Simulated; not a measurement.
SnTe, response to strain

The reference is SnTe in the rock salt structure (space group Fm-3m, No. 225).

```
SnTe
1.0
    0.00000     3.18559     3.18559
    3.18559     0.00000     3.18559
    3.18559     3.18559     0.00000
Te Sn
1 1
Direct
  0.00000   0.00000   0.00000
  0.50000   0.50000   0.50000
```

Cartesian axes are those of the cell as printed.

Strains are applied to the cell, with the other cell strains held at zero under uniaxial strain, and any free atomic positions relax.

All numbers come from r2SCAN/PAW, spin-orbit coupling left out, earlier PAW set.

Candidates:
(a) uniaxial strain ε_yy = −2.32 %
(b) isotropic strain +1.49 %
(c) isotropic strain +2.01 %

For the base:

| Item | Result |
|---|---|
| Band gap | 0.13 eV |

**Question.** Order them by band gap, lowest first.

**Answer.** (a) uniaxial strain ε_yy = −2.32 % (below the base's 0.13 eV, too small to resolve from zero with the 0.05 eV smearing used), (b) isotropic strain +1.49 % (0.26 eV), (c) isotropic strain +2.01 % (0.30 eV)

Spin-orbit coupling, missing from these runs, matters in SnTe: the real rock salt crystal has inverted band edges at L, so its gap can respond to strain in the opposite direction. The order above holds for the scalar-relativistic level only. No phonon test of stability was made. All final runs are without spin polarisation. A zero or small gap of SnTe can be the functional's error rather than a property of the material.
